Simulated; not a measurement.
Step 2 of the relaxation of P vacancy (broken-bond start) in zinc-blende BP, charge +1: positions (Å) and forces (eV/Å). Calculation: PBE, PAW (plane waves to 420 eV). 2×2×2 shifted k-points, no spin polarisation. The relaxation began from host sites with small random moves and one B neighbour of the vacancy pushed 0.95 Å away from it. Other starts of this defect can end lower.

```
63
Lattice="9.0968 0.0000 0.0000 0.0000 0.0000 -9.0968 0.0000 9.0968 0.0000" Properties=species:S:1:pos:R:3:forces:R:3 pbc="T T T"
B      0.0146     0.0103    -0.0344   -0.0803   -0.1415    0.4378
B     -0.4813     1.8397    -2.7368    1.7524    1.5733    1.6036
B      2.3258     2.3015     0.0231   -0.0200   -0.5666    0.3569
B      2.2519     0.0028    -2.2396    0.2189    0.1459   -0.5963
P      1.1512     1.1439    -3.4444   -0.3838   -0.7603    0.2488
P      3.3881     1.1846    -1.1596    0.0603   -0.0238    0.0035
P      3.4292     3.4195    -3.4169   -0.4735   -0.7613    0.5810
B      0.0299     4.5740     0.0154   -0.7411    0.1854    0.4254
B      0.0348     6.8434    -2.2643   -0.5531   -0.5262   -0.1589
B      2.2489     6.8420     0.0230    0.6088    0.0197   -0.4439
B      2.3025     4.5383    -2.2943    0.4909    0.6566    0.1388
P      1.1400     7.9597    -1.1383   -0.0501    0.1397    0.1753
P      1.1525     5.6582    -3.3885   -0.5775   -0.0514    0.1038
P      3.3823     5.6686    -1.1123    0.0251   -0.0742   -0.2103
P      3.4080     7.9604    -3.4161   -0.1826    0.1003    0.1668
B     -0.0052    -0.0165    -4.5654    0.0125   -0.1578   -0.3295
B     -0.0295     2.2546    -6.8091    0.7200    0.1887   -0.4758
B      2.2904     2.2586    -4.5435   -0.2558    0.7435   -0.2849
B      2.2749     0.0011    -6.8305    0.2144   -0.1180    0.2156
P      1.1417     3.4153    -5.6993   -0.1024   -0.2427    0.1683
P      1.1557     1.1330    -7.9736   -0.5620    0.8718   -0.3657
P      3.4082     1.1392    -5.6843    0.0155   -0.1640   -0.2137
P      3.4233     3.4348    -7.9895   -0.1095    0.1306    0.3612
B     -0.0119     4.5684    -4.5802    0.7376   -0.3321    0.3994
B     -0.0006     6.8204    -6.8260   -0.0155   -0.0888   -0.1910
B      2.2737     6.8127    -4.5474    0.2070    0.0426   -0.0190
B      2.3035     4.5457    -6.7985   -0.3009    0.1663   -0.6623
P      1.1379     7.9434    -5.6976   -0.0643    0.0507    0.0352
P      1.1637     5.6928    -7.9898   -0.1452   -0.6873    0.6216
P      3.4180     5.6872    -5.6884    0.0643   -0.0052    0.2854
P      3.4102     7.9649    -7.9558    0.0228    0.0580   -0.0850
B      4.5422     0.0097    -0.0006   -0.1247   -0.0093   -0.0254
B      4.5848     2.2646    -2.2928   -0.5498    0.3885    0.1860
B      6.8164     2.3014    -0.0281   -0.2487   -0.3296    0.4007
B      6.8035    -0.0226    -2.2803   -0.2595   -0.1596    0.0231
P      5.6883     3.4139    -1.1428    0.1251    0.1791   -0.2890
P      5.6749     1.1352    -3.4145    0.2948   -0.2395   -0.2242
P      7.9136     1.1295    -1.1046    0.1327   -0.3928   -0.8377
P      7.9575     3.4755    -3.4213   -0.2518   -0.7715   -0.6008
B      4.5862     4.5610     0.0016   -0.4817   -0.0512   -0.1808
B      4.5409     6.8202    -2.2830   -0.1705   -0.1477    0.1677
B      6.8241     6.8171    -0.0069   -0.1591    0.1902    0.3634
B      6.8503     4.5452    -2.2780   -0.6695    0.2226    0.3609
P      5.6686     7.9488    -1.1398   -0.0587   -0.0236   -0.0631
P      5.6869     5.6857    -3.4083    0.0318   -0.0926   -0.0042
P      7.9553     5.6797    -1.1272    1.1130   -0.2312   -0.4891
P      7.9643     7.9521    -3.4102    0.1063   -0.0482    0.0216
B      4.5447     0.0015    -4.5565   -0.0087   -0.0435    0.0675
B      4.5451     2.2701    -6.8200    0.0389    0.0215   -0.1786
B      6.8151     2.2704    -4.5615   -0.1859    0.0427   -0.0769
B      6.8184     0.0019    -6.8324    0.0539   -0.0673    0.0751
P      5.6837     3.4143    -5.6915   -0.0912   -0.1183   -0.1135
P      5.6846     1.1315    -7.9629   -0.0619    0.2857   -0.1199
P      7.9570     1.1385    -5.6981   -0.1734   -0.3148    0.2121
P      7.9719     3.3758    -7.9905    0.6097    0.5004   -0.0527
B      4.5491     4.5440    -4.5431    0.2148    0.4267   -0.2593
B      4.5447     6.8244    -6.8222    0.1157    0.0322   -0.0177
B      6.8262     6.8199    -4.5474   -0.0050   -0.0268   -0.0480
B      6.8230     4.5463    -6.8328    0.1253    0.0616   -0.0466
P      5.6883     7.9600    -5.6844   -0.0203   -0.0095   -0.0788
P      5.6838     5.6893    -7.9615    0.2780    0.0979    0.1141
P      7.9677     5.6810    -5.6893   -0.3409    0.2268   -0.3429
P      7.9614     7.9623    -7.9618    0.0891    0.0275   -0.2371
```

The cell's energy here lies 1.28 eV above the relaxed end, reached after 6 steps.
